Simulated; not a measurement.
A structure of antipolar orthorhombic HfO2 with Nb and N, 48 sites off equilibrium:

```yaml
crystal:
  lattice:
    - [10.21160, 0.00000, 0.00000]
    - [0.00000, 10.09349, 0.00000]
    - [0.00000, 0.00000, 5.26872]
  atoms:
    - { symbol: Nb, position: [0.37455, 0.12254, 0.47148] }
    - { symbol: Hf, position: [0.87765, 0.11578, 0.46417] }
    - { symbol: Hf, position: [0.12171, 0.88361, 0.53552] }
    - { symbol: Hf, position: [0.62133, 0.88477, 0.53322] }
    - { symbol: Hf, position: [0.37320, 0.88404, 0.96335] }
    - { symbol: Hf, position: [0.87187, 0.88391, 0.96442] }
    - { symbol: Hf, position: [0.12734, 0.11673, 0.03619] }
    - { symbol: Hf, position: [0.62759, 0.11558, 0.03445] }
    - { symbol: Hf, position: [0.12539, 0.38480, 0.53415] }
    - { symbol: Hf, position: [0.62699, 0.38380, 0.53834] }
    - { symbol: Hf, position: [0.37216, 0.61585, 0.46488] }
    - { symbol: Hf, position: [0.87165, 0.61622, 0.46415] }
    - { symbol: Hf, position: [0.12222, 0.61595, 0.03501] }
    - { symbol: Hf, position: [0.62272, 0.61669, 0.03591] }
    - { symbol: Hf, position: [0.37944, 0.38534, 0.96784] }
    - { symbol: Hf, position: [0.87695, 0.38386, 0.96470] }
    - { symbol: O, position: [0.49971, 0.47879, 0.26286] }
    - { symbol: O, position: [0.99898, 0.47910, 0.26041] }
    - { symbol: O, position: [0.00020, 0.52185, 0.73920] }
    - { symbol: O, position: [0.50068, 0.52158, 0.74052] }
    - { symbol: O, position: [0.25089, 0.51908, 0.75965] }
    - { symbol: O, position: [0.75036, 0.52129, 0.76075] }
    - { symbol: O, position: [0.24906, 0.47854, 0.23849] }
    - { symbol: O, position: [0.74917, 0.47889, 0.23930] }
    - { symbol: O, position: [0.25006, 0.02029, 0.73811] }
    - { symbol: O, position: [0.74835, 0.02114, 0.73919] }
    - { symbol: O, position: [0.25090, 0.98185, 0.26473] }
    - { symbol: O, position: [0.75139, 0.97880, 0.26117] }
    - { symbol: O, position: [0.00117, 0.97847, 0.23888] }
    - { symbol: O, position: [0.50259, 0.97730, 0.23226] }
    - { symbol: O, position: [0.49732, 0.02404, 0.75372] }
    - { symbol: O, position: [0.99961, 0.02145, 0.76173] }
    - { symbol: N, position: [0.31680, 0.27815, 0.62034] }
    - { symbol: O, position: [0.81079, 0.28816, 0.62787] }
    - { symbol: O, position: [0.18894, 0.71174, 0.37224] }
    - { symbol: O, position: [0.68871, 0.71199, 0.37249] }
    - { symbol: O, position: [0.43862, 0.71101, 0.12806] }
    - { symbol: O, position: [0.93880, 0.71158, 0.12739] }
    - { symbol: O, position: [0.06114, 0.28878, 0.87209] }
    - { symbol: O, position: [0.56378, 0.28991, 0.87744] }
    - { symbol: O, position: [0.05970, 0.21208, 0.37021] }
    - { symbol: O, position: [0.55933, 0.20927, 0.37596] }
    - { symbol: O, position: [0.43916, 0.78848, 0.62848] }
    - { symbol: O, position: [0.93861, 0.78866, 0.62754] }
    - { symbol: O, position: [0.18883, 0.78894, 0.87355] }
    - { symbol: O, position: [0.68829, 0.78885, 0.87226] }
    - { symbol: O, position: [0.31498, 0.20879, 0.12664] }
    - { symbol: O, position: [0.81034, 0.21167, 0.12868] }
```

Level of theory: PBE (plane waves to 420 eV, PAW). Scalar-relativistic, without spin–orbit coupling; the runs are not spin-polarised. Its k-point mesh 2×2×4, Fermi–Dirac width 0.01 eV.

Task: What forces act on the atoms (eV/Å, in the order given), and what is the pressure?

Result: 
| atom | Fx | Fy | Fz |
|---|---|---|---|
| Nb1 | -0.407 | 0.839 | 0.234 |
| Hf2 | -0.137 | -0.091 | 0.015 |
| Hf3 | 0.287 | 0.227 | -0.026 |
| Hf4 | 0.035 | 0.254 | -0.125 |
| Hf5 | 0.114 | 0.374 | 0.095 |
| Hf6 | 0.136 | 0.143 | 0.031 |
| Hf7 | 0.171 | -0.111 | -0.063 |
| Hf8 | -0.334 | -0.098 | 0.044 |
| Hf9 | 0.342 | -0.185 | 0.108 |
| Hf10 | -0.297 | -0.052 | -0.057 |
| Hf11 | 0.137 | -0.140 | 0.053 |
| Hf12 | 0.119 | -0.099 | 0.035 |
| Hf13 | 0.164 | -0.117 | -0.076 |
| Hf14 | 0.058 | -0.131 | -0.012 |
| Hf15 | -0.232 | -0.318 | -0.322 |
| Hf16 | -0.155 | 0.079 | 0.023 |
| O17 | 0.002 | -0.045 | 0.090 |
| O18 | -0.057 | -0.070 | 0.038 |
| O19 | -0.006 | 0.128 | -0.044 |
| O20 | 0.049 | 0.159 | -0.033 |
| O21 | -0.064 | 0.245 | 0.120 |
| O22 | 0.040 | 0.107 | 0.055 |
| O23 | -0.054 | -0.095 | -0.009 |
| O24 | -0.012 | -0.092 | -0.043 |
| O25 | 0.050 | -0.076 | -0.162 |
| O26 | 0.032 | 0.093 | -0.057 |
| O27 | 0.125 | 0.021 | 0.154 |
| O28 | 0.075 | -0.111 | 0.055 |
| O29 | -0.009 | -0.106 | -0.065 |
| O30 | 0.036 | -0.233 | -0.111 |
| O31 | -0.067 | 0.170 | -0.035 |
| O32 | -0.059 | 0.098 | 0.044 |
| N33 | 0.064 | -0.354 | -0.096 |
| O34 | 0.075 | 0.005 | 0.028 |
| O35 | -0.050 | 0.000 | -0.007 |
| O36 | -0.022 | 0.001 | -0.021 |
| O37 | -0.072 | -0.029 | 0.016 |
| O38 | -0.058 | 0.018 | 0.023 |
| O39 | -0.009 | 0.031 | -0.023 |
| O40 | 0.237 | 0.038 | 0.059 |
| O41 | -0.062 | 0.023 | -0.053 |
| O42 | 0.013 | -0.168 | 0.033 |
| O43 | -0.049 | -0.079 | 0.003 |
| O44 | -0.071 | -0.031 | 0.015 |
| O45 | -0.080 | -0.092 | 0.016 |
| O46 | -0.030 | -0.015 | -0.026 |
| O47 | -0.030 | -0.137 | 0.059 |
| O48 | 0.062 | 0.020 | 0.023 |

Pressure: -0.37 GPa.
